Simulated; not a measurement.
A structure of wurtzite AlN (1 0 0) on 4H silicon carbide (1 0 0) (film strained to the substrate, started from cuts of the bulks and a machine-learned relaxation; slabs Si18C18 and Al20N20, which can lie off the formulas) off equilibrium:

```yaml
crystal:
  lattice:
    - [10.12928, 0.00000, 0.57408]
    - [0.00000, 3.09409, 0.00095]
    - [5.77409, 1.04506, 26.28135]
  atoms:
    - { symbol: Si, position: [0.55039, 0.71183, 0.03598] }
    - { symbol: Si, position: [0.06141, 0.71358, 0.03549] }
    - { symbol: C, position: [0.72676, 0.70815, 0.03641] }
    - { symbol: C, position: [0.23816, 0.71320, 0.03605] }
    - { symbol: Si, position: [0.47222, 0.17485, 0.13751] }
    - { symbol: Si, position: [0.96920, 0.17572, 0.13761] }
    - { symbol: Si, position: [0.74354, 0.68453, 0.10041] }
    - { symbol: Si, position: [0.27015, 0.20093, 0.07183] }
    - { symbol: C, position: [0.65853, 0.17132, 0.13843] }
    - { symbol: C, position: [0.15401, 0.17820, 0.13928] }
    - { symbol: C, position: [0.93366, 0.68817, 0.10046] }
    - { symbol: C, position: [0.45464, 0.20031, 0.06898] }
    - { symbol: Si, position: [0.39324, 0.63400, 0.24107] }
    - { symbol: Si, position: [0.89345, 0.63771, 0.24102] }
    - { symbol: Si, position: [0.66941, 0.14294, 0.20637] }
    - { symbol: Si, position: [0.19418, 0.66711, 0.17335] }
    - { symbol: C, position: [0.58029, 0.62965, 0.24063] }
    - { symbol: C, position: [0.07955, 0.64416, 0.24173] }
    - { symbol: C, position: [0.85688, 0.14916, 0.20586] }
    - { symbol: C, position: [0.38208, 0.66310, 0.17205] }
    - { symbol: Si, position: [0.31560, 0.08360, 0.34439] }
    - { symbol: Si, position: [0.81813, 0.09709, 0.34454] }
    - { symbol: Si, position: [0.59315, 0.59259, 0.30916] }
    - { symbol: Si, position: [0.11666, 0.13332, 0.27662] }
    - { symbol: C, position: [0.50347, 0.07765, 0.34289] }
    - { symbol: C, position: [0.00455, 0.12276, 0.34472] }
    - { symbol: C, position: [0.77976, 0.60798, 0.30967] }
    - { symbol: C, position: [0.30422, 0.12238, 0.27591] }
    - { symbol: Si, position: [0.25907, 0.48804, 0.44513] }
    - { symbol: Si, position: [0.74705, 0.54469, 0.44785] }
    - { symbol: Si, position: [0.52298, 0.03201, 0.41045] }
    - { symbol: Si, position: [0.03377, 0.61380, 0.38218] }
    - { symbol: C, position: [0.43658, 0.51782, 0.44507] }
    - { symbol: C, position: [0.92867, 0.64679, 0.44905] }
    - { symbol: C, position: [0.70559, 0.05711, 0.41316] }
    - { symbol: C, position: [0.22398, 0.57199, 0.38077] }
    - { symbol: Al, position: [0.67902, 0.92296, 0.54941] }
    - { symbol: Al, position: [0.16833, 0.86504, 0.54708] }
    - { symbol: Al, position: [0.95969, 0.17750, 0.49393] }
    - { symbol: Al, position: [0.44635, 0.42039, 0.51670] }
    - { symbol: N, position: [0.85737, 0.88513, 0.55068] }
    - { symbol: N, position: [0.35448, 0.90514, 0.55040] }
    - { symbol: N, position: [0.63507, 0.44269, 0.51349] }
    - { symbol: N, position: [0.14198, 0.36968, 0.50660] }
    - { symbol: Al, position: [0.59494, 0.36077, 0.65304] }
    - { symbol: Al, position: [0.09280, 0.34645, 0.65240] }
    - { symbol: Al, position: [0.86845, 0.86101, 0.61674] }
    - { symbol: Al, position: [0.36754, 0.86984, 0.61991] }
    - { symbol: N, position: [0.78198, 0.34979, 0.65386] }
    - { symbol: N, position: [0.28002, 0.35673, 0.65397] }
    - { symbol: N, position: [0.55623, 0.87498, 0.61793] }
    - { symbol: N, position: [0.06055, 0.85736, 0.61593] }
    - { symbol: Al, position: [0.51709, 0.81528, 0.75724] }
    - { symbol: Al, position: [0.01678, 0.81119, 0.75696] }
    - { symbol: Al, position: [0.79211, 0.32410, 0.72253] }
    - { symbol: Al, position: [0.29165, 0.32678, 0.72329] }
    - { symbol: N, position: [0.70479, 0.81220, 0.75817] }
    - { symbol: N, position: [0.20438, 0.81394, 0.75848] }
    - { symbol: N, position: [0.48053, 0.32802, 0.72253] }
    - { symbol: N, position: [0.98170, 0.32293, 0.72182] }
    - { symbol: Al, position: [0.44108, 0.27504, 0.86099] }
    - { symbol: Al, position: [0.94023, 0.27389, 0.86124] }
    - { symbol: Al, position: [0.71580, 0.78588, 0.82721] }
    - { symbol: Al, position: [0.21541, 0.78676, 0.82752] }
    - { symbol: N, position: [0.62788, 0.27362, 0.86305] }
    - { symbol: N, position: [0.12759, 0.27415, 0.86379] }
    - { symbol: N, position: [0.40409, 0.78698, 0.82693] }
    - { symbol: N, position: [0.90480, 0.78574, 0.82647] }
    - { symbol: Al, position: [0.36073, 0.73867, 0.96547] }
    - { symbol: Al, position: [0.85112, 0.73653, 0.97040] }
    - { symbol: Al, position: [0.64129, 0.24937, 0.93237] }
    - { symbol: Al, position: [0.13576, 0.24989, 0.93262] }
    - { symbol: N, position: [0.54674, 0.73756, 0.96667] }
    - { symbol: N, position: [0.04466, 0.73685, 0.97050] }
    - { symbol: N, position: [0.32435, 0.25071, 0.93019] }
    - { symbol: N, position: [0.83121, 0.25001, 0.93008] }
```

Calculation: PBE (plane waves to 420 eV, PAW). No spin–orbit coupling; the runs are not spin-polarised. Its k-point mesh 3×7×1, Fermi–Dirac width 0.05 eV.

Problem. What forces act on the atoms (eV/Å, in the order given), and what is the pressure?

Solution. 
| atom | Fx | Fy | Fz |
|---|---|---|---|
| Si1 | -1.267 | -0.002 | -0.751 |
| Si2 | -0.309 | -0.016 | -0.228 |
| C3 | -0.103 | 0.003 | -0.024 |
| C4 | 0.506 | 0.002 | 0.598 |
| Si5 | -0.191 | -0.002 | 0.245 |
| Si6 | -0.019 | -0.024 | -0.485 |
| Si7 | 0.705 | 0.027 | 1.268 |
| Si8 | -0.449 | -0.002 | -0.673 |
| C9 | -0.164 | -0.031 | -0.723 |
| C10 | 0.191 | -0.002 | 0.009 |
| C11 | -0.181 | -0.005 | 0.144 |
| C12 | 1.006 | -0.004 | 0.060 |
| Si13 | -0.008 | 0.026 | 0.133 |
| Si14 | 0.028 | -0.060 | 0.028 |
| Si15 | -0.228 | 0.029 | 0.195 |
| Si16 | -0.332 | -0.038 | 0.047 |
| C17 | 0.175 | -0.047 | -0.105 |
| C18 | 0.172 | -0.003 | -0.005 |
| C19 | 0.029 | -0.008 | 0.116 |
| C20 | 0.143 | -0.029 | -0.042 |
| Si21 | -0.022 | 0.054 | 0.474 |
| Si22 | 0.034 | -0.099 | -0.019 |
| Si23 | -0.254 | 0.110 | -0.044 |
| Si24 | -0.221 | 0.009 | -0.050 |
| C25 | 0.192 | -0.014 | -0.034 |
| C26 | -0.067 | -0.126 | 0.087 |
| C27 | 0.116 | -0.043 | -0.029 |
| C28 | 0.162 | -0.075 | -0.211 |
| Si29 | -0.106 | -0.073 | 0.012 |
| Si30 | -0.273 | -0.027 | 0.254 |
| Si31 | -0.421 | 0.237 | 0.604 |
| Si32 | 0.269 | -0.180 | -0.306 |
| C33 | 0.262 | -0.051 | -0.482 |
| C34 | -0.369 | -0.392 | -0.675 |
| C35 | 0.302 | -0.035 | -0.162 |
| C36 | 0.164 | -0.011 | -0.126 |
| Al37 | -0.500 | -0.078 | 0.148 |
| Al38 | 0.322 | 0.121 | 0.092 |
| Al39 | 0.117 | 0.029 | 0.378 |
| Al40 | -0.242 | 0.152 | 0.076 |
| N41 | 0.006 | 0.336 | 0.441 |
| N42 | 0.169 | -0.026 | 0.186 |
| N43 | 0.618 | 0.164 | -0.265 |
| N44 | -0.228 | -0.033 | -0.465 |
| Al45 | -0.164 | -0.022 | -0.153 |
| Al46 | 0.010 | 0.002 | -0.244 |
| Al47 | 0.099 | 0.035 | 0.115 |
| Al48 | -0.191 | 0.021 | -0.381 |
| N49 | 0.135 | 0.053 | 0.112 |
| N50 | 0.113 | 0.005 | 0.322 |
| N51 | 0.277 | 0.040 | 0.084 |
| N52 | -0.185 | 0.002 | 0.179 |
| Al53 | -0.110 | 0.001 | 0.003 |
| Al54 | -0.090 | 0.004 | -0.004 |
| Al55 | -0.109 | 0.016 | -0.054 |
| Al56 | -0.074 | 0.005 | -0.169 |
| N57 | 0.113 | 0.003 | 0.048 |
| N58 | 0.047 | 0.014 | 0.067 |
| N59 | 0.099 | 0.010 | 0.054 |
| N60 | 0.036 | -0.003 | 0.068 |
| Al61 | -0.221 | 0.010 | 0.310 |
| Al62 | -0.051 | 0.006 | 0.183 |
| Al63 | -0.129 | 0.012 | 0.061 |
| Al64 | -0.038 | 0.010 | 0.138 |
| N65 | 0.153 | 0.007 | 0.011 |
| N66 | -0.070 | 0.008 | -0.206 |
| N67 | 0.115 | 0.011 | -0.216 |
| N68 | 0.111 | 0.004 | -0.102 |
| Al69 | -0.318 | -0.004 | -0.355 |
| Al70 | 0.525 | -0.003 | -1.302 |
| Al71 | -0.201 | 0.000 | -0.307 |
| Al72 | 0.070 | -0.001 | 0.107 |
| N73 | 0.645 | -0.009 | 0.867 |
| N74 | -0.216 | -0.001 | 0.488 |
| N75 | 0.183 | 0.001 | 0.017 |
| N76 | -0.298 | -0.001 | 0.567 |

Pressure: 0.50 GPa.
